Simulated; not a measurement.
PbF2 under a change: uniaxial strain ε_zz = +0.50 %

Base system: PbF₂ in the fluorite structure (space group Fm-3m, No. 225; a = 5.8987 Å). Axes: x, y, z lie along the cube axes.

One thing is altered: the cell is stretched by 0.50 % along z with no lateral relaxation; the atoms relax in the strained cell.

All numbers come from PBEsol, no spin-orbit coupling. k-mesh 10×10×10 (Γ-centred); smearing 0.05 eV (Fermi–Dirac).

The shortest interatomic distance increases by 0.004 Å to 2.558 Å and the energy is nearly the same. The pressure (mean of the normal stresses, compression positive) decreases by 0.38 GPa, from -0.01 GPa to -0.39 GPa and the band gap stays essentially unchanged (4.31 eV against 4.30 eV) (an upper bound: an edge found on the path is not a true extremum; the changed cell). The stress (xx, yy, zz, yz, xz, xy; compression positive) amounts to (-0.30, -0.30, -0.57, 0.00, 0.00, 0.00) GPa.

Final structure:

```
PbF2
1.0
    0.00000     2.94934     2.96408
    2.94934     0.00000     2.96408
    2.94934     2.94934     0.00000
Pb F
1 2
Direct
  0.00000   0.00000   0.00000
  0.25000   0.25000   0.25000
  0.75000   0.75000   0.75000
```

Cost of the whole job for the changed cell (relaxation, final SCF and bands): around 11 core-seconds (rough).

Spin-orbit coupling, missing from the scalar runs, can matter with Pb. No phonon test of stability was made.
